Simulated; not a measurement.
Take SnO in the litharge type structure (space group P4/nmm, No. 129; layered, stacked along the Cartesian z axis) as the base.

```xyz
4
Lattice="3.8362 0.0000 0.0000 0.0000 3.8362 0.0000 0.0000 0.0000 4.7574" Properties=species:S:1:pos:R:3 pbc="T T T"
Sn     1.9181     0.0000     1.1581
Sn     0.0000     1.9181     3.5993
O      0.0000     0.0000     0.0000
O      1.9181     1.9181     0.0000
```

Cartesian axes are those of the cell as printed.

Level of theory: plane-wave PAW DFT at the PBE-D3(BJ) level (unnamed code 420 eV), no spin-orbit coupling, earlier PAW set.

One thing is altered: the symmetric strain tensor [-0.0084 -0.0182 -0.0014; -0.0182 0.0065 0.0039; -0.0014 0.0039 0.0056]; the atoms relax in the strained cell.

Estimate the effect on the energy relative to the base and largest internal atomic displacement.

The energy grows by 6.3 meV/atom; the largest internal atomic displacement is 0.014 Å.

Stability against distortions was not tested. The final runs are not spin-polarised.
